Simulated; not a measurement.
Step 2 of the relaxation of Yb on the Al site in wurtzite AlN, charge 0: positions (Å) and forces (eV/Å). These are PBE, PAW (plane waves to 420 eV) values and carry that method's errors. 2×2×2 shifted k-points, spin-polarised from a moment of 1 μB. The relaxation began from host sites, with small random moves. Other starts of this defect can end lower.

```
96
Lattice="9.3908 0.0000 0.0000 0.0000 10.8435 0.0000 0.0000 0.0000 10.0363" Properties=species:S:1:pos:R:3:forces:R:3 pbc="T T T"
Yb    -0.0144     1.8392     4.9937    0.4016   -1.0540   -0.0393
Al    -0.0095     3.6835     2.4708    0.2631   -0.4082   -0.1241
Al     1.5717     0.9191     2.4657    0.7682   -0.8270    0.0590
Al     1.6079     4.6015     4.9937   -0.8004   -0.7632    0.1202
N      0.0265     1.7954     1.9339   -0.7959    0.5850    0.0116
N     -0.0091     3.7570     4.3386    0.1012    2.7084   -0.0792
N      1.6852     0.8128     4.3295    1.2681   -0.4088    0.2310
N      1.5790     4.5439     1.8939    0.0755   -0.1311   -0.0960
Al     0.0047     1.8064    10.0366    0.1412   -0.0014   -0.2152
Al     0.0111     3.6481     7.5966   -0.0902   -0.4082   -0.6328
Al     1.5970     0.8597     7.5572   -0.4208    0.7662    0.1319
Al     1.5801     4.5248    10.0212   -0.0478    0.1548    0.2177
N      0.0158     1.8021     7.0903   -0.2062    0.2103    1.3535
N      0.0050     3.6276     9.4610   -0.1054    0.1515    0.4799
N      1.5759     0.8923     9.4495    0.1348   -0.0226    0.3265
N      1.5783     4.5334     6.9438   -0.2696   -0.1399   -0.4395
Al    -0.0008     7.2321     5.0131    0.0225    0.0596   -0.1922
Al     0.0051     9.0388     2.4884   -0.0956   -0.0021    0.2399
Al     1.5723     6.3407     2.4903   -0.1051    0.0089    0.0248
Al     1.5944     9.8805     5.0058   -0.0162    0.8215   -0.2355
N     -0.0054     7.2322     1.8985    0.0917   -0.0178   -0.0136
N      0.0160     9.0436     4.4239   -0.3935   -0.2895   -0.1362
N      1.5777     6.3549     4.4078    0.0929    0.4401   -0.0302
N      1.5656     9.9108     1.8857   -0.0079    0.3453    0.0306
Al     0.0053     7.2331    10.0195   -0.1369   -0.0499    0.0336
Al    -0.0097     9.0428     7.5050    0.3482   -0.1925    0.0826
Al     1.5702     6.3242     7.5202   -0.0549    0.3265    0.0869
Al     1.5655     9.9297    10.0287    0.0702   -0.0503   -0.0234
N     -0.0003     7.2265     6.9187    0.0410   -0.0382    0.0686
N      0.0038     9.0309     9.4138   -0.0816    0.1229    0.0344
N      1.5654     6.3355     9.4304    0.0463   -0.0843   -0.0466
N      1.5658     9.9652     6.9138    0.1329   -0.8779    0.0952
Al     3.1537     1.8086     5.0282   -0.2583   -0.3328   -0.5846
Al     3.1309     3.6153     2.5026   -0.0055    0.0678   -0.3429
Al     4.6838     0.9006     2.4869    0.0805    0.0382    0.1221
Al     4.7035     4.5197     5.0176   -0.3190    0.1947   -0.1501
N      3.1435     1.8185     1.8853   -0.0839    0.1144   -0.0433
N      3.1237     3.6396     4.3953    0.2078   -0.3523    0.5320
N      4.6884     0.8862     4.3979   -0.1306    0.3576    0.3057
N      4.6992     4.5215     1.9006   -0.0715   -0.0335   -0.0033
Al     3.1408     1.8130    10.0211   -0.0874   -0.0358    0.0599
Al     3.1170     3.6076     7.5138    0.3060    0.1613    0.2027
Al     4.6942     0.9002     7.5194    0.0444    0.0633    0.1305
Al     4.6936     4.5210    10.0217    0.0017   -0.0306    0.0627
N      3.1252     1.8113     6.9445    0.1228   -0.1431   -0.2838
N      3.1293     3.6194     9.4267    0.0700   -0.0718   -0.0746
N      4.6958     0.8990     9.4329    0.0676    0.0620   -0.1061
N      4.6954     4.5078     6.9198   -0.0726    0.0696    0.0524
Al     3.1495     7.2262     5.0113   -0.1200    0.1788   -0.0886
Al     3.1298     9.0320     2.4956    0.0133    0.1229    0.0254
Al     4.6959     6.3222     2.4953   -0.0089    0.0648   -0.0491
Al     4.6876     9.9285     5.0011    0.1524    0.1567   -0.0500
N      3.1335     7.2334     1.9026    0.0822   -0.0658   -0.0549
N      3.1416     9.0221     4.4098    0.2351   -0.4161    0.0056
N      4.6922     6.3255     4.4083    0.0673   -0.2534    0.0793
N      4.6950     9.9401     1.9005   -0.0231   -0.0455    0.0181
Al     3.1310     7.2321    10.0269    0.0502   -0.0543    0.0260
Al     3.1405     9.0310     7.5216   -0.1717    0.1009   -0.0281
Al     4.6881     6.3185     7.5209    0.0920   -0.0444    0.0088
Al     4.6939     9.9423    10.0284    0.0389   -0.0709    0.0087
N      3.1330     7.2288     6.9227   -0.0042    0.0033   -0.0142
N      3.1385     9.0305     9.4318   -0.0753    0.0803   -0.1157
N      4.6909     6.3208     9.4285    0.0518    0.0911    0.0080
N      4.6976     9.9442     6.9216   -0.0109   -0.0609   -0.0577
Al     6.2032     1.8232     4.9890    0.5750   -0.6498    0.0611
Al     6.2607     3.6209     2.4877    0.0354   -0.0647    0.0299
Al     7.8032     0.8518     2.4599   -0.1116    0.6297    0.3564
Al     7.7895     4.5692     5.0266    0.6202    0.0277   -0.4206
N      6.2496     1.8125     1.9043    0.0569    0.0578   -0.0978
N      6.2512     3.6364     4.4166    0.1452   -0.2185   -0.0621
N      7.7042     0.8054     4.3577   -1.6562   -0.5421   -0.2532
N      7.8181     4.5316     1.8872   -0.2867    0.0934   -0.0859
Al     6.2526     1.8176    10.0340   -0.0183   -0.0687    0.0587
Al     6.2669     3.6136     7.5167   -0.2594    0.1801    0.2433
Al     7.8016     0.9070     7.5551    0.3650   -0.2545    0.1847
Al     7.8102     4.5339    10.0201    0.1235   -0.0729    0.1126
N      6.2564     1.8265     6.9523   -0.0109   -0.3511   -0.5924
N      6.2603     3.6196     9.4285   -0.0360   -0.0298   -0.0081
N      7.8247     0.9032     9.4862   -0.2435   -0.0880   -0.3378
N      7.8121     4.5300     6.9400    0.3835   -0.2109   -0.1256
Al     6.2425     7.2197     5.0178    0.1047    0.2146   -0.2384
Al     6.2568     9.0322     2.4968   -0.0147   -0.0198   -0.0056
Al     7.8220     6.3364     2.4897   -0.0283   -0.0061    0.0335
Al     7.7883     9.8767     5.0351    0.1953    0.5252   -0.7205
N      6.2546     7.2273     1.8935    0.0075    0.0456    0.0326
N      6.2441     9.0148     4.4027   -0.2108   -0.2808    0.1779
N      7.8167     6.3619     4.3997   -0.1655   -0.1006    0.2536
N      7.8192     9.9305     1.8907    0.1300   -0.5595   -0.2167
Al     6.2613     7.2346    10.0222   -0.1335   -0.1460    0.0241
Al     6.2548     9.0273     7.5180   -0.1165   -0.0704    0.0893
Al     7.8219     6.3238     7.5153    0.0041    0.3057    0.1411
Al     7.8269     9.9317    10.0183   -0.0340   -0.1206    0.0984
N      6.2548     7.2240     6.9223   -0.0691   -0.0710    0.0552
N      6.2543     9.0287     9.4292    0.0626    0.1798   -0.0738
N      7.8199     6.3297     9.4285    0.1218    0.0886   -0.0805
N      7.8187     9.9000     6.9159   -0.1483    0.7265    0.4407
```

The cell's energy here lies 0.63 eV above the relaxed end, reached after 5 steps.
